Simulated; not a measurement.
## What tensor shear ε_xz = −3.96 % does to GeS

Take GeS in the GeS type structure (space group Pnma, No. 62; a = 10.661 Å, b = 3.681 Å, c = 4.356 Å; layered, stacked along the Cartesian x axis) as the base. Axes: x, y, z lie along a, b, c of the conventional cell.

The change: a pure shear with ε_xz = ε_zx = -0.0396, atoms relaxed at fixed cell.

Level of theory: plane-wave PAW DFT at the PBE-D3(BJ) level (unnamed code 420 eV), scalar-relativistic without spin-orbit coupling. k-mesh 3×9×8 (Γ-centred); smearing 0.05 eV (Fermi–Dirac).

| quantity | base | changed | shift |
|---|---|---|---|
| volume per atom | 21.37 Å³ | 21.33 Å³ | -0.034 Å³ |
| space group | Pnma (No. 62) | P2_1/m (No. 11) | – |
| shortest interatomic distance | 2.462 Å | 2.441 Å | -0.021 Å |
| energy relative to the base (free energy F) | 0 meV/atom | +9.3 meV/atom | +9.3 meV/atom |
| pressure (mean of the normal stresses, compression positive) | 0.00 GPa | 0.45 GPa | +0.45 GPa |
| band gap (an upper bound: an edge found on the path is not a true extremum; the changed cell) | 1.24 eV | 1.16 eV | -0.08 eV |
| largest internal atomic displacement | – | 0.088 Å | – |
| stress (xx, yy, zz, yz, xz, xy; compression positive) | – | (0.92, 0.15, 0.27, 0.00, 1.74, 0.00) GPa | – |

Final structure:

```
GeS
1.0
   10.66092     0.00000    -0.42217
    0.00000     3.68123     0.00000
   -0.17249     0.00000     4.35573
Ge S
4 4
Cartesian
  6.56577   2.76092   2.41519
  9.30022   0.92031   0.25671
  3.92266   0.92031   1.51837
  1.18821   2.76092   3.67685
  3.55977   2.76092   4.25515
  1.51987   0.92031   2.06331
  6.92867   0.92031  -0.32159
  8.96856   2.76092   1.87025
```

Cost of the whole job for the changed cell (relaxation, final SCF and bands): roughly 110 core-seconds.

The cells carry an imposed strain or load. No phonon test of stability was made. The program warned that a D3 coordination switch lies within reach, so dispersion energies are less smooth here.
